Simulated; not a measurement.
zinc blende AlP, (110) cell, strained to Si +3.0% (held in plane at the lattice of Si strained by +3 %): strain +2.32 and +2.24 % in plane, -1.25 % along the normal after relaxing.

```yaml
crystal:
  lattice:
    - [3.98511, 0.00000, 0.00000]
    - [0.00000, 5.63137, 0.00000]
    - [0.00000, 0.00000, 3.84610]
  atoms:
    - { symbol: Al, position: [0.00000, 0.00223, 0.00000] }
    - { symbol: P, position: [0.50000, 0.24777, 0.00000] }
    - { symbol: Al, position: [0.50000, 0.50223, 0.50000] }
    - { symbol: P, position: [0.00000, 0.74777, 0.50000] }
```

Values marked by level come from PBE (plane waves to 420 eV, PAW); HSE06 (plane waves to 420 eV, PAW). Geometries and values that name no level are of the first. Spin–orbit coupling is left out; PBE gaps are too small against experiment. Its k-point mesh 8×6×8, Fermi–Dirac width 0.01 eV. HSE06 ran on meshes of its own (5×4×5); its edges and gaps are taken over the mesh and over extra points off it, mostly where PBE has its edges.

All levels ran on one geometry.

| level | mesh | gap (eV) | valence edge over the mean potential (eV) | conduction edge (eV) |
|---|---|---|---|---|
| PBE | 8×6×8 | 1.50 | 2.60 | 4.10 |
| HSE06 | 5×4×5 | 2.17 | 2.13 | 4.30 |
